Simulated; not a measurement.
**H on monolayer 1H MoS2, one in a 3x3 cell, started at the site 'top S'**

Computed with PBE (plane waves to 420 eV, PAW).

Model: 28-atom slab, 2x2x1 mesh, Fermi-Dirac 0.01 eV, dipole correction, 1 atoms held, the rest relaxed; held to the part of the start's symmetry that mesh and held atoms allow; spin-polarised, ending with about 1.0 μB a cell, a value that depends on the mesh; orders that need a larger cell were not tried, no spin-orbit, no U, no dispersion correction. The slab shows no gap on its mesh. At the end it is bonded to S. In PBE it is, or lies within 0.03 eV of, the lowest of the starts that converged.

```json
{
  "adsorption energy against ½ H2(g)": "1.88 eV",
  "work_function_of_the_top_face": "3.95 eV",
  "change_of_the_step_from_the_bottom_to_the_top_vacuum_level_against_the_clean_slab": "-0.41 eV",
  "energy_released_by_relaxation": "0.023 eV",
  "height of the binding atom over the mean of the host atoms within 0.3 Å of the top one": "1.354 Å",
  "nearest_host_atoms_of_the_binding_atom": "S at 1.40 Å, Mo at 3.44 Å, Mo at 3.45 Å",
  "largest_move_of_a_host_atom": "0.05 Å",
  "cost": "very roughly 12 core-minutes"
}
```

A negative adsorption energy means that the adsorbate is more stable on the surface than in its reference.
